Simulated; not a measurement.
Surface energy of the (10-10) surface of trigonal Se in its 1x1 cell, outermost plane spacing 0.87 Å in the ideal cut, worked from total energies, which count from the potentials' own zero.

All values below come from PBE with D3(BJ) dispersion (plane waves to 420 eV, PAW).

Model: 12-atom slab, 12.3 Å thick at the start, 6x5x1 mesh, Fermi-Dirac 0.025 eV, dipole correction, all atoms relaxed; held to the start's symmetry, so lower structures may exist; no spin, no spin-orbit, no U.

```
quantity                                              value
-------------------------------------------  --------------
slab, Se12                                   -65632.2115 eV
bulk cell, Se3, on the slab's in-plane mesh  -16408.2186 eV
area of one face                                  20.862 Å²
```

Problem. What surface energy follows, as the mean over the slab's two faces?

Solution. the slab holds N = 4 bulk cells, so E(slab) − N·E(bulk) = 0.663 eV. Divided by 2A = 41.72 Å² this is 15.9 meV/Å², and with 1 eV/Å² = 16.02 J/m², γ = 0.25 J/m².
